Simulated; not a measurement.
Consider CsSrF3 in the cubic perovskite structure (space group Pm-3m, No. 221; a = 4.7649 Å; a cell from a computed database, its experimental status unchecked).

Calculations: Kohn–Sham DFT with the r2SCAN functional, run with PAW and 500 eV plane waves, without spin-orbit coupling, earlier PAW set.

Base values:

The band gap is 7.17 eV and the shortest interatomic distance is 2.382 Å.

Perturbation: cell and atoms relaxed at a pressure of 10 GPa.

Estimate the effect on the band gap.

The band gap goes up by 0.59 eV, from 7.17 eV to 7.76 eV.

What happens to the shortest interatomic distance?

The shortest interatomic distance drops by 0.1197 Å to 2.263 Å.

Load acts through the strain it causes; cell and atoms are relaxed under it. No phonon test of stability was made. Competing high-pressure phases were not computed. Many cubic perovskites are stable only at high temperature; tilts and polar distortions were not tested.
